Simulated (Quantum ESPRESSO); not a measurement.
## How far to go with the k-point mesh: SnO2 (Cmm2, 6 atoms in the cell)

```xyz
6
Lattice="4.7258 0.0000 0.0000 0.0000 4.7258 0.0000 0.0000 0.0000 3.1804" Properties=species:S:1:pos:R:3 pbc="T T T"
Sn     0.0000     0.0000     0.0500
Sn     2.3629     2.3629     1.5902
O      1.4508     1.4508     0.0000
O      3.8137     0.9121     1.5902
O      0.9121     3.8137     1.5902
O      3.2750     3.2750     0.0000
```

Computed with PBE, GBRV 1.5 ultrasoft (PBE) pseudopotentials (plane waves; Quantum ESPRESSO).

Base settings: ecutwfc = 40 Ry; ecutrho = 200 Ry; occupations = smearing; smearing = fd; degauss = 0.000734986 Ry; potentials = {Sn: sn_pbe_v1.4.uspp.F.UPF, O: o_pbe_v1.2.uspp.F.UPF}; K_POINTS = automatic 3 3 4 0 0 0; conv_thr = 1e-09 Ry.

The second cell is the first with its lattice scaled by 0.98.

Only quantities that move along the ladder and can be compared are tabulated.

The count of work is k-points × plane waves × bands × iterations; it is no time. Core times come from one kind of shared machine, to one figure; runs under 30 s give none.

The starting cell has typed, rounded lattice constants, without a prior relaxation at this level. Its lattice was rescaled by up to half a per cent. One atom was moved a little off its site on purpose. In the base run, with a pressure of about 13 GPa the cell is away from its equilibrium volume at this level. In the base run, forces exceed 1 eV/Å.

```tsv
K_POINTS	free energy less the last step's (meV/atom)	energy of the compressed cell less the first (meV/atom)	pressure (GPa)	largest difference of a force vector from the last step's (eV/Å)	count of work / last	core time / last (rough)
automatic 1 1 2 0 0 0	145.77	74.00	8.93	0.104	0.0047	–
automatic 2 2 2 0 0 0	91.06	93.84	13.44	0.111	0.014	–
automatic 2 2 3 0 0 0	15.75	92.11	13.06	0.009	0.014	–
automatic 3 3 4 0 0 0	2.36	92.98	13.28	0.001	0.028	–
automatic 3 3 5 0 0 0	1.02	93.06	13.30	0.001	0.030	0.05
automatic 4 4 5 0 0 0	0.44	93.20	13.34	0.000	0.049	0.05
automatic 5 5 7 0 0 0	0.05	93.27	13.38	0.000	0.083	0.06
automatic 6 6 9 0 0 0	0.01	93.29	13.37	0.000	0.15	0.1
automatic 8 8 11 0 0 0	0.00	93.29	13.38	0.000	0.29	0.2
automatic 9 9 13 0 0 0	0.00	93.29	13.38	0.000	0.41	0.4
automatic 11 11 16 0 0 0	0.00	93.29	13.38	0.000	0.75	0.6
automatic 12 12 18 0 0 0	0.00	93.29	13.38	0.000	1.0	1
```

Coarsest K_POINTS that holds the free energy within 0.5 meV/atom of the last step, with all finer ones: automatic 4 4 5 0 0 0, at 0.049 of the last step's count of work and about 0.05 of the last step's time; the step before is off by 1.0 meV/atom.

Coarsest K_POINTS that holds the pressure within 0.05 GPa of the last step, with all finer ones: automatic 4 4 5 0 0 0, at 0.049 of the last step's count of work and about 0.05 of the last step's time; the step before is off by 0.08 GPa.

Coarsest K_POINTS that holds the forces within 0.02 eV/Å of the last step, with all finer ones: automatic 2 2 3 0 0 0, at 0.014 of the last step's count of work; the step before is off by 0.11 eV/Å.

The energy difference between the two cells stays within 1 meV/atom of the last step's from automatic 3 3 4 0 0 0 on, the total only from automatic 4 4 5 0 0 0 on: much of the error is common to both cells and cancels.
